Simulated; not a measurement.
Effect of biaxial strain −4.11 %, plane normal [001], relaxed out of plane on GaAgS2

The parent structure is GaAgS$_{2}$ in the chalcopyrite structure (space group I-42d, No. 122; a = 5.6513 Å, c = 10.4988 Å). Axes: x, y, z lie along a, b, c of the conventional cell.

It is then changed as follows: compressive biaxial strain of 4.11 % in the plane normal to [001], as in epitaxy on a mismatched substrate; the out-of-plane cell vector and the atoms relax.

Computed with an electronic-structure code, PBEsol, PAW, cutoff 420 eV, no SOC. k-mesh 8×8×8 (Γ-centred); smearing 0.05 eV (Fermi–Dirac).

The energy grows by 16 meV/atom and the pressure (mean of the normal stresses, compression positive) goes from zero to 20.8 kbar. The band gap goes up by 0.04 eV (0.93 eV → 0.97 eV) and the gap character is still direct at Γ. The width of the top valence band shrinks by 0.10 eV (0.91 eV → 0.81 eV) and the electron mass goes from 0.12 mₑ along c, 0.14 mₑ across (at Γ) to 0.11 mₑ out of plane, 0.14 mₑ in plane (at Γ). The hole mass goes from 0.14 mₑ along c, 1.1 mₑ across (at Γ) to 0.14 mₑ out of plane, 1.1 mₑ in plane (at Γ) and the valence-band top at Γ (three highest levels, from the VBM) becomes 0.00, -0.06, -0.06 eV (base: 0.00, -0.26, -0.26 eV). The out-of-plane strain amounts to +5.89 % and the ratio −ε⊥/ε∥ amounts to 1.43. The mean in-plane stress (compression positive) comes out as +3.1 GPa.

Masses are band curvatures over ±0.01 Å⁻¹ around the edge. Stability against distortions was not tested.
